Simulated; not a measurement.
A bare Nb wire along [110], 31 atoms a period, stretched and compressed along its axis from its relaxed period of 4.568 Å, atoms relaxed at each length.

Calculation: PBE (plane waves to 420 eV, PAW). Mesh 1×1×14. No spin polarisation, so a magnetic state wasn't tested. Periodic along z alone, with about 11 Å of vacuum beside it. An idealised model, cut from the bulk lattice. It keeps the symmetry and period of its start, so it need not be a minimum against all distortions. Values not marked SOC lack spin–orbit coupling. Buckling under compression is shut out by symmetry and the short period. Energies are free energies at a Fermi–Dirac width of 0.05 eV, from the unstrained cell.

| strain (%) | energy (meV a period) | axial force (nN) |
|---|---|---|
| -3.0 | +114 | -2.78 |
| -1.5 | +27 | -1.31 |
| 0.0 | 0 | -0.02 |
| +1.5 | ___ | ___ |
| +3.0 | +98 | +2.38 |
| +6.0 | ___ | ___ |

### Question
Complete the blanks.

### Answer

- +6.0, energy (meV a period): +431
- +6.0, axial force (nN): +5.56
- +1.5, energy (meV a period): +24
- +1.5, axial force (nN): +1.13
